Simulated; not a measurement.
# Energy of TiTe2 (space group No. 166) less that of TiTe2 (space group No. 164), by level of theory

The No. 166 crystal is a hypothetical CdCl2-type stacking of the layers; No. 164 is the 1T phase. No measured value is used here.

```
level (code)         value (meV/atom)
-------------------  ----------------
PBE                        4
PBEsol                    21
PBE-D3(BJ)                27
```

Each level is taken at its own relaxed cell. The program's density-functional and Hartree–Fock values are scalar-relativistic unless marked +SOC, with PAW data made under PBE.

The program is an electronic-structure code.
